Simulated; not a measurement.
Y: uniaxial strain ε_xx = +0.50 %

The reference is Y in the hcp (Mg type) structure (space group P6_3/mmc, No. 194; a = 3.6523 Å, c = 5.7029 Å; relaxed with 0.1 eV smearing). Axes: x lies along a and z along c of the hexagonal cell.

The change: uniaxial strain ε_xx = +0.50 %, all other strain components held at zero; the atoms relax in the strained cell.

The values are results of PBE, spin-orbit coupling left out, not measurements. k-mesh 18×18×10 (Γ-centred); smearing 0.1 eV (Fermi–Dirac).

- Volume per atom: 33.11 Å³ (base 32.94 Å³)
- Space group: Cmcm (No. 63) (base P6_3/mmc (No. 194))
- Energy relative to the base (free energy F): +0.2 meV/atom
- Band gap: zero (base zero)
- Stress (xx, yy, zz, yz, xz, xy; compression positive): (-0.4, -0.1, -0.1, 0.0, 0.0, 0.0) GPa

Cost of the whole job for the changed cell (relaxation, final SCF and bands): about 24 core-seconds (a rough figure).

Whether these cells are dynamically stable was not tested. The final runs are not spin-polarised.
